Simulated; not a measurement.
```
CELL_PARAMETERS angstrom
     -5.43356    -6.26460    -5.02990
      5.42197     6.26855    -5.02268
      5.43375    -6.26869     5.03483
ATOMIC_POSITIONS crystal
  Al 0.56337 0.79428 0.35255
  Al 0.56304 0.29496 0.85600
  Al 0.06697 0.79698 0.85771
  Al 0.06508 0.29472 0.35420
  Al 0.18789 0.95749 0.64518
  Al 0.18976 0.46196 0.14405
  Al 0.68960 0.95737 0.14263
  Al 0.69264 0.46030 0.64717
  Al 0.05983 0.20801 0.76968
  Al 0.06708 0.71128 0.27203
  Mg 0.56375 0.21108 0.27205
  Al 0.56327 0.70649 0.76917
  Al 0.68644 0.54041 0.22550
  Al 0.68915 0.04123 0.72919
  Mg 0.19060 0.54566 0.73047
  Al 0.18986 0.04495 0.23082
  Al 0.43679 0.04052 0.47917
  Al 0.43882 0.54221 0.97707
  Al 0.93596 0.04109 0.97677
  Al 0.93981 0.53929 0.47957
  Al 0.81430 0.21068 0.52658
  Al 0.81189 0.70980 0.02097
  Al 0.31339 0.21258 0.02220
  Al 0.31212 0.70737 0.51871
  Si 0.93841 0.95937 0.39641
  Al 0.93979 0.46008 0.89711
  Al 0.44027 0.96179 0.89562
  Al 0.43854 0.46064 0.39379
  Al 0.31790 0.29492 0.60290
  Al 0.31231 0.79578 0.10574
  Si 0.81282 0.29034 0.10261
  Al 0.81515 0.79179 0.60471
  N  0.87720 0.09353 0.35631
  N  0.87559 0.60576 0.85997
  N  0.37217 0.10511 0.85358
  N  0.37429 0.60424 0.35205
  N  0.99840 0.76864 0.64486
  N  0.98873 0.27012 0.14109
  N  0.49911 0.77125 0.14522
  N  0.50053 0.26742 0.64693
  N  0.87173 0.01495 0.76942
  N  0.86827 0.50541 0.25916
  N  0.35922 0.00765 0.27388
  N  0.38511 0.51513 0.77206
  N  0.99245 0.85748 0.23981
  N  0.98582 0.33977 0.73230
  N  0.49709 0.85040 0.72751
  N  0.49531 0.36437 0.22657
  N  0.11294 0.09421 0.59121
  N  0.12190 0.60241 0.10452
  N  0.64102 0.10739 0.09563
  N  0.62449 0.60162 0.60130
  N  0.76051 0.77986 0.39588
  N  0.75051 0.27043 0.90813
  N  0.25600 0.78944 0.90972
  N  0.24791 0.27018 0.39428
  N  0.62130 0.01638 0.52110
  N  0.62532 0.52109 0.02218
  N  0.12110 0.02265 0.02377
  N  0.11951 0.51554 0.50542
  N  0.24581 0.85114 0.48066
  N  0.24489 0.35092 0.97559
  N  0.74982 0.85231 0.97892
  N  0.76137 0.35974 0.49262
```

Computed with PBE (plane waves to 420 eV, PAW). Spin–orbit coupling is left out; PBE gaps are too small against experiment. Its k-point mesh 3×3×3, Fermi–Dirac width 0.01 eV.

Give the composition and order of this alloy cell, and its volume, bond lengths and gap.

A 64-atom cell of (Mg,Al)(Si,Al)N2 started in the beta-NaFeO2 type (Pna2_1) structure, site fractions Mg 0.125, Al 0.875, Si 0.125, Al 0.875, short-range order -0.14 in the first shell of the mixed sites (0 is random, a negative value favours unlike neighbours), space group P1 at the end.
| Quantity | Result |
|---|---|
| volume per atom | 10.69 Å³ |
| Al–N bonds | 1.908 Å on average, from 1.834 to 1.991 (112) |
| Mg–N bonds | 2.051 Å on average, from 2.029 to 2.083 (8) |
| N–Si bonds | 1.788 Å on average, from 1.751 to 1.808 (8) |
| PBE gap over the mesh and listed points off it | 3.87 eV |
